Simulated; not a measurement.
## LiBr, pressure series

The parent structure is LiBr in the rock salt structure (space group Fm-3m, No. 225; a = 5.5111 Å).

Cell and atoms are relaxed at each pressure.

Method: PBE, PAW, cutoff 420 eV, no spin-orbit coupling.

```json
[
 {"variant": "base", "band gap": "4.91 eV", "shortest interatomic distance": "2.756 Å", "smallest direct gap": "4.91 eV", "density": "3.45 g/cm³"},
 {"variant": "pressure −2 GPa", "band gap": "4.54 eV", "shortest interatomic distance": "2.844 Å", "smallest direct gap": "–", "density": "3.13 g/cm³"},
 {"variant": "pressure −1 GPa", "band gap": "4.73 eV", "shortest interatomic distance": "2.795 Å", "smallest direct gap": "–", "density": "3.30 g/cm³"},
 {"variant": "pressure 1.8 GPa", "band gap": "5.19 eV", "shortest interatomic distance": "2.700 Å", "smallest direct gap": "5.19 eV", "density": "3.66 g/cm³"},
 {"variant": "pressure 4.2 GPa", "band gap": "5.50 eV", "shortest interatomic distance": "2.644 Å", "smallest direct gap": "5.51 eV", "density": "3.90 g/cm³"},
 {"variant": "pressure 9 GPa", "band gap": "5.70 eV", "shortest interatomic distance": "2.563 Å", "smallest direct gap": "6.05 eV", "density": "4.28 g/cm³"},
 {"variant": "pressure 18 GPa", "band gap": "5.72 eV", "shortest interatomic distance": "2.464 Å", "smallest direct gap": "6.19 eV", "density": "4.82 g/cm³"},
 {"variant": "pressure 30 GPa", "band gap": "5.73 eV", "shortest interatomic distance": "2.377 Å", "smallest direct gap": "6.30 eV", "density": "5.37 g/cm³"},
 {"variant": "pressure 45 GPa", "band gap": "5.42 eV", "shortest interatomic distance": "2.301 Å", "smallest direct gap": "6.40 eV", "density": "5.92 g/cm³"},
 {"variant": "pressure 60 GPa", "band gap": "…", "shortest interatomic distance": "…", "smallest direct gap": "…", "density": "…"}
]
```

What belongs in the blanks?


- pressure 60 GPa, band gap: 5.02 eV
- pressure 60 GPa, shortest interatomic distance: 2.245 Å
- pressure 60 GPa, smallest direct gap: 6.48 eV
- pressure 60 GPa, density: 6.37 g/cm³

Load acts through the strain it causes; cell and atoms are relaxed under it. Stability against distortions was not tested. Competing high-pressure phases were not computed.
